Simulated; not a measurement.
Input and output of a self-consistent single point for Mn₃Si (I4mm, 4 atoms in the cell) (unnamed code).

Method of the run: LDA (PW92), default PAW files made with PBE (plane waves; the unnamed code).

The change in words: lattice scaled by 0.98; kpoints.mp_grid.grid: 8 8 8 → 11 11 11; scf.occupations.width: 0.0073 Ry → 0.0037 Ry. Reference geometry:
```xyz
4
Lattice="0.0000 2.8304 2.8304 2.8304 0.0000 2.8304 2.8304 2.8304 0.0000" Properties=species:S:1:pos:R:3 pbc="T T T"
Mn     1.4152     1.4152     1.4152
Mn     4.2456     4.2456     4.2456
Mn     2.8304     2.8304     2.8804
Si     0.0000     0.0000     0.0000
```
Moments meant for the start (each program seeds them in its own way; μB, in the order of the atoms Mn Mn Mn Si): 4.0 4.0 4.0 0.0.

Reference input (self-consistent single point, DFT, LDA (PW92), plane waves, default PAW files made with PBE): basis.ecutwfc = 30.9 Ry; kpoints.mp_grid.grid = 8 8 8; hamiltonian.xc = lda; hamiltonian.pseudopotentials = {kind: paw} (the program's default PAW files); magnetization.spin_polarized = true; scf.occupations.method = gaussian; scf.occupations.width = 0.0073 Ry. This run's input differs from it in these lines:

Unnamed-code input:
```diff
@@ -3,9 +3,9 @@
   lattice:
-    - [0.00000000, 2.83038600, 2.83038600]
-    - [2.83038600, 0.00000000, 2.83038600]
-    - [2.83038600, 2.83038600, 0.00000000]
+    - [0.00000000, 2.77377800, 2.77377800]
+    - [2.77377800, 0.00000000, 2.77377800]
+    - [2.77377800, 2.77377800, 0.00000000]
   atoms:
-    - { symbol: Mn, position_ang: [1.41519300, 1.41519300, 1.41519300], spin: 4.0 }
-    - { symbol: Mn, position_ang: [4.24557900, 4.24557900, 4.24557900], spin: 4.0 }
-    - { symbol: Mn, position_ang: [2.83038600, 2.83038600, 2.88038760], spin: 4.0 }
+    - { symbol: Mn, position_ang: [1.38688900, 1.38688900, 1.38688900], spin: 4.0 }
+    - { symbol: Mn, position_ang: [4.16066700, 4.16066700, 4.16066700], spin: 4.0 }
+    - { symbol: Mn, position_ang: [2.77377800, 2.77377800, 2.82277956], spin: 4.0 }
     - { symbol: Si, position_ang: [0.00000000, 0.00000000, 0.00000000] }
@@ -15,3 +15,3 @@
   mp_grid:
-    grid: [8, 8, 8]
+    grid: [11, 11, 11]
 hamiltonian:
@@ -25,3 +25,3 @@
     method: gaussian
-    width: 0.0073 Ry
+    width: 0.0037 Ry
 output:
```

The program printed (abridged):

```
SCF iter   1: F=—  HF=-12139.948185 eV  |F-HF|=—  |Δ(HF+E_count)|=         —  Δρ=3.84e-1 (↑3.84e-1 ↓2.35e-1)  dr2=8.95e0  dr2_m=3.68e1  M=2.011 μB ∫|m|=2.070 μB  β_m=0.30  ethr=3.10e-3  ⟨swp⟩=5.8  Hψ=34675  notcnv=0
Mixer restart at iter 1: flushing history
all-band conjugate gradients solve this SCF's bands
preconditioner: auto → Kerker (q_TF=auto, 2.792 Å⁻¹)
spin=Collinear: Kerker preconditioning applied to the charge; magnetization (m = ρ↑ − ρ↓) channel mixes plain (no charge-response kernel on spin).
   [... lines left out ...]
SCF iter  15: F=—  HF=-12133.889415 eV  |F-HF|=—  |Δ(HF+E_count)|=   2.57e-8  Δρ=9.82e-6 (↑9.82e-6 ↓1.77e-6)  dr2=2.71e-8  dr2_m=1.23e-8  M=1.174 μB ∫|m|=2.781 μB  β_m=0.88  ethr=6.14e-10  ⟨swp⟩=1.8  Hψ=10008  notcnv=0  defer=1049
SCF iter  16: F=-12133.889415 eV  HF=-12133.889415 eV  |F-HF|=2.35e-8  |Δ(HF+E_count)|=   2.21e-9  Δρ=4.78e-6 (↑4.78e-6 ↓2.65e-6)  dr2=2.51e-8  dr2_m=5.63e-10  M=1.174 μB ∫|m|=2.781 μB  ethr=5.52e-11  ⟨swp⟩=7.6  Hψ=37350  notcnv=0
SCF 1 converged in 16 iterations: F = -12133.889415 eV  dr2 = 2.51e-8
Crystal: 4 atoms, lattice volume = 42.682 Å³
Symmetry: 4 space group operations
k-points: 216 of 1331 (time reversal used)
SCF iter   1: F=—  HF=-12140.163381 eV  |F-HF|=—  |Δ(HF+E_count)|=         —  Δρ=3.30e-1 (↑3.30e-1 ↓2.96e-1)  dr2=9.06e0  dr2_m=3.55e1  M=1.350 μB ∫|m|=2.298 μB  β_m=0.30  ethr=3.10e-3  ⟨swp⟩=5.4  Hψ=59061  notcnv=0  defer=14
Mixer restart at iter 1: flushing history
preconditioner: auto → Kerker (q_TF=auto, 2.792 Å⁻¹)
spin=Collinear: Kerker preconditioning applied to the charge; magnetization (m = ρ↑ − ρ↓) channel mixes plain (no charge-response kernel on spin).
   [... lines left out ...]
WARN: the starting moments were not kept: 2 of 3 ended reversed and 1 kept their direction, counting a site from 0.1 μB …
Absolute magnetization: 2.7811 μB (∫|ρ↑−ρ↓|, with the PAW one-centre terms)
Free energy (F): -12133.889415 eV
Fermi energy:    18.772970 eV
   [... lines left out ...]
  atom   4  Si     0.00000000     0.00000000     0.09642184
--- Stress (GPa, compression-positive) ---
       -6.791723       0.000000      -0.000000
        0.000000      -6.791723       0.000000
       -0.000000      -0.000000      -6.843984
  P = ⅓ Tr σ = -6.8091 GPa (-68.091 kbar)
  The stress holds the Pulay correction. Without it, at fixed plane waves, as pw.x and ABINIT print it: P = -6.8845 GPa
```

The run converged in 19 iterations. Against the reference run the free energy falls by 52.3 meV/atom, the pressure goes from -18.33 to -6.81 GPa, the largest force goes from 0.230 to 0.290 eV/Å and the size of the net moment hardly changes (0.27 to 0.29 μB/atom).

The starting cell comes from a database of computed structures (which also holds hypothetical and non-ambient phases and stackings), without a prior relaxation at this level. Its lattice was rescaled by up to half a per cent. One atom was moved a little off its site on purpose. For this run, on top of that: lattice scaled by 0.98. The magnetic order is the one reached from the typed start; others were not searched systematically. The program warned that a starting moment was not kept. With a pressure of about -7 GPa the cell is away from its equilibrium volume at this level. The unnamed code's pressure includes its estimate of the finite-basis (Pulay) stress.

Cost on one core of a shared machine: roughly 2 min.
